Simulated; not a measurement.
Input:

```xyz
3
Lattice="3.2630 0.0000 0.0000 -1.6315 2.8258 0.0000 0.0000 0.0000 4.6000" Properties=species:S:1:pos:R:3 pbc="T T T"
Zr     0.0000     0.0000     0.0000
O      0.0000     1.8839     0.9655
O      1.6315     0.9419     3.6344
```

No spin polarisation.

Method: plane-wave PAW DFT at the PBE-D3(BJ) level (unnamed code 420 eV), without spin-orbit coupling. k-mesh 12×12×7 (Γ-centred); smearing 0.05 eV (Fermi–Dirac).

Problem. What electron mass (principal values) does the calculation give?

Solution. 1.0, 1.0, 1.1 mₑ (at K).

Problem. What is the computed band gap?

Solution. 3.97 eV.

Effective masses come from finite differences of ±0.01 Å⁻¹. Stability against distortions was not tested. The cell was made from ZrSe2 by this change: Se → O; the result is a hypothetical phase, not in the database extracts checked.
